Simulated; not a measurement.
The reference is Se (space group P3_121, No. 152; made of chains).

```
Se
1.0
    4.53455     0.00000     0.00000
   -2.26727     3.92703     0.00000
    0.00000     0.00000     5.04146
Se
3
Direct
  0.21814   0.00000   0.83333
  0.00000   0.21814   0.16667
  0.78186   0.78186   0.50000
```

Method: PBE, PAW, cutoff 420 eV, scalar-relativistic without spin-orbit coupling.

One change was made to it. Results:

```json
[
 {"quantity": "band gap", "base": "1.04 eV", "after": "0.42 eV"},
 {"quantity": "shortest interatomic distance", "base": "2.400 Å", "after": "2.444 Å"},
 {"quantity": "density", "base": "4.38 g/cm³", "after": "5.45 g/cm³"}
]
```

### Question
Which change produced these results?
A) pressure 3 GPa
B) pressure 30 GPa
C) pressure 100 GPa
D) pressure 50 GPa

### Answer
A, pressure 3 GPa. For comparison, the band gap in the other runs: pressure 50 GPa gives zero; pressure 30 GPa gives zero; pressure 100 GPa gives zero.

The mesh was chosen for an insulator and is coarse for the gapless case. From pressure 30 GPa on, the axis ratios lie over 15 % from the base's, so the cell there is far from its starting form. Load acts through the strain it causes; cell and atoms are relaxed under it. No phonon test of stability was made. No other phases were tried under pressure. Along this pressure series the structure jumps between pressure 30 GPa and pressure 50 GPa; cells beyond that are another form of it. No dispersion term is included, though the crystal is made of layers, chains or molecules, so its spacings can come out too wide.
